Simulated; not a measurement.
Start from BN in the zinc blende structure (space group F-43m, No. 216).

```xyz
2
Lattice="0.0000 1.8123 1.8123 1.8123 0.0000 1.8123 1.8123 1.8123 0.0000" Properties=species:S:1:pos:R:3 pbc="T T T"
B      0.0000     0.0000     0.0000
N      0.9062     0.9062     0.9062
```

Cartesian axes are those of the cell as printed.

The values are results of PBE, spin-orbit coupling left out, not measurements.

Before the change:

Smallest direct gap: 8.79 eV
Band gap: 4.46 eV

Perturbation: compressive biaxial strain of 0.83 % in the plane normal to [111], as in epitaxy on a mismatched substrate; the out-of-plane cell vector and the atoms relax.

Problem. What happens to the in-plane stress?

Solution. The mean in-plane stress (compression positive) is +8.8 GPa.

Problem. How does this affect the smallest direct gap?

Solution. The smallest direct gap drops by 0.14 eV, from 8.79 eV to 8.65 eV.

Problem. Predict the new band gap.

Solution. The band gap is still 4.46 eV.

Problem. Predict the new ratio −ε⊥/ε∥.

Solution. The ratio −ε⊥/ε∥ is 0.16.

Semilocal Kohn–Sham gaps tend to fall short of experiment. No phonon test of stability was made.
